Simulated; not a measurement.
Reference: AlN (F-43m), PBEsol, rigid bands (plane waves, PAW, scalar-relativistic); axes and stresses refer to this cell.

```xyz
2
Lattice="0.0000 2.1888 2.1888 2.1888 0.0000 2.1888 2.1888 2.1888 0.0000" Properties=species:S:1:pos:R:3 pbc="T T T"
Al     0.0000     0.0000     0.0000
N      3.2833     3.2833     3.2833
```

- band gap: 3.19 eV
- Seebeck coefficient, n-type 1e19 cm⁻³: -268 μV/K
- electron conductivity mass: 0.37 mₑ

### Question
Change: functional r2SCAN on the same cell. What happens to band gap, Seebeck coefficient, n-type 1e19 cm⁻³, electron conductivity mass?

### Answer
band gap rises to 3.94 eV; Seebeck coefficient, n-type 1e19 cm⁻³ moves little, to -270 μV/K; electron conductivity mass moves little, to 0.38 mₑ.

Masses are for dilute carriers at 300 K, harmonic means over directions unless an axis is named. Seebeck coefficients are for the stated density at 300 K, with one relaxation time for all states and whether or not that doping can be reached. Spin-orbit coupling is left out unless a row names it. 

AlN (F-43m) is not the form stable at room temperature and pressure; it is a metastable, high-pressure, high- or low-temperature or hypothetical form.
